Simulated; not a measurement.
The reference is GaN in the zinc blende structure (space group F-43m, No. 216; a = 4.498 Å).

Method: PBEsol, PAW, 420 eV (scalar-relativistic without spin-orbit coupling).

Base values:

| Property | Value |
|---|---|
| Gap between the host's bands | 1.70 eV |

Now apply this change: 0.455 holes added to each cell, a density of 2.0×10^22 cm⁻³, with a uniform compensating background at fixed cell and a 300 K Fermi–Dirac width.

### Question
What does the calculation give for the Fermi level from band edge and gap between the host's bands after the change?

### Answer
The Fermi level relative to the doped band's edge (positive inside the band; to 0.05 eV) is +0.80 eV; the gap between the host's bands rises by 0.46 eV (1.70 eV → 2.16 eV).

Carriers are added with a uniform compensating background; total energy and stress of such cells depend on the potential's zero and are not compared; many-body gap narrowing is missing at this level. Stability against distortions was not tested. This is not the structure that GaN has at room temperature and ambient pressure.
